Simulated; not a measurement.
Al on the Ti site (Al_Ti) in TiAl (P4/mmm) (start: the Ti site; 36-site cell, 4×4×5 shifted sampling), charge 0. Calculation: PBE, PAW (plane waves to 420 eV).

- total energy of the defect cell: -52721.2818 eV
- total energy of the perfect cell: -54683.5934 eV
- μ(Ti) in hcp Ti, atoms added −1: -2499.6668 eV
- μ(Al) in fcc Al, atoms added +1: -537.5045 eV
- Δμ(Ti), Ti-rich: -0.155 eV
- Δμ(Al), Ti-rich: -0.653 eV

Task: Work out the formation energy.

Result: E_f = E(defect) − E(perfect) − Σ n μ = 1962.312 − (1961.664) = 0.65 eV.
